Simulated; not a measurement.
zinc blende GaN, (110) cell (GaN held in this type, which need not be the stable form), on its own PBE lattice.

```yaml
crystal:
  lattice:
    - [3.21633, 0.00000, 0.00000]
    - [0.00000, 4.54853, 0.00000]
    - [0.00000, 0.00000, 3.21633]
  atoms:
    - { symbol: Ga, position: [0.00000, 0.00000, 0.00000] }
    - { symbol: N, position: [0.50000, 0.25000, 0.00000] }
    - { symbol: Ga, position: [0.50000, 0.50000, 0.50000] }
    - { symbol: N, position: [0.00000, 0.75000, 0.50000] }
```

Values marked by level come from PBE (plane waves to 420 eV, PAW); r2SCAN (plane waves to 500 eV, PAW); PBE with spin-orbit coupling (plane waves to 420 eV, PAW); HSE06 (plane waves to 420 eV, PAW); HSE06 with spin-orbit coupling (plane waves to 420 eV, PAW). Geometries and values that name no level are of the first. Values not marked SOC have no spin–orbit coupling; PBE gaps are too small against experiment. Its k-point mesh 10×7×10, Fermi–Dirac width 0.01 eV. HSE06 ran on meshes of its own (6×5×6, 5×4×5); its edges and gaps are taken over the mesh and over extra points off it, mostly where PBE has its edges.

All levels ran on one geometry.

```json
[
 {"level": "PBE", "mesh": "10×7×10", "gap (eV)": "1.54", "valence edge over the mean potential (eV)": "4.10", "conduction edge (eV)": "5.64"},
 {"level": "r2SCAN", "mesh": "10×7×10", "gap (eV)": "1.94", "valence edge over the mean potential (eV)": "3.83", "conduction edge (eV)": "5.77"},
 {"level": "HSE06", "mesh": "6×5×6", "gap (eV)": "?", "valence edge over the mean potential (eV)": "?", "conduction edge (eV)": "?"},
 {"level": "PBE+SOC", "mesh": "10×7×10", "gap (eV)": "1.54", "valence edge over the mean potential (eV)": "4.11", "conduction edge (eV)": "5.64"},
 {"level": "HSE06+SOC", "mesh": "5×4×5", "gap (eV)": "?", "valence edge over the mean potential (eV)": "?", "conduction edge (eV)": "?"}
]
```

### Question
Some entries are withheld; supply them.

### Answer

- HSE06, gap (eV): 2.75
- HSE06, valence edge over the mean potential (eV): 3.29
- HSE06, conduction edge (eV): 6.04
- HSE06+SOC, gap (eV): 2.75
- HSE06+SOC, valence edge over the mean potential (eV): 3.30
- HSE06+SOC, conduction edge (eV): 6.05

### Question
How far does the split-off band lie under the valence top at Γ?

### Answer
0.01 eV (PBE+SOC), 0.02 eV (HSE06+SOC).
